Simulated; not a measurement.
CdSe under load (space group P6_3mc), the program with r2SCAN with spin-orbit coupling, rigid bands. Condition of this run: hydrostatic pressure of 0.7 GPa (compression positive) (the target of the relaxation). Band gap 1.08 eV, N_c = 8.93e17 cm⁻³ and N_v = 2.13e19 cm⁻³ at 300 K, conductivity masses along z (a = (4.28, 0.00, 0.00) Å; b = (-2.14, 3.71, 0.00) Å; c = (0.00, 0.00, 6.99) Å) of 0.105 mₑ (electrons) and 1.13 mₑ (holes). Take k_BT = 0.02585 eV.

Q: Find the intrinsic carrier density and the intrinsic Fermi level.

A: n_i = √(N_c N_v) exp(−E_g/2k_BT) = 4.36e18 × exp(−20.89) = 3.7e9 cm⁻³. The level lies (k_BT/2) ln(N_v/N_c) = 41 meV from mid-gap (positive towards the conduction band). Each 0.1 eV added to the gap lowers n_i by a factor of 6.9.

Q: A film of it is 8 nm thick, with its normal along the direction named. Estimate the confinement energies in an infinite well.

A: ħ²π²/(2m t²) = 0.376 eV·nm²/(m/mₑ × t²) gives 56.0 meV for electrons and 5.20 meV for holes, so the gap would widen to about 1.14 eV. Finite barriers and nonparabolic bands lower this, and with several valleys or bands the heaviest mass along the normal sets the lowest level, not this average.

Q: What thermal injection velocity √(2k_BT/πm) limits a ballistic channel along the direction named?

A: 1.66e7 cm/s for electrons and 5.06e6 cm/s for holes, a ratio of √(m_h/m_e) = 3.28, for dilute carriers.

Rigid bands with the computed gap; masses take one relaxation time for all states. Geometry: cell and atoms relaxed with PBEsol.
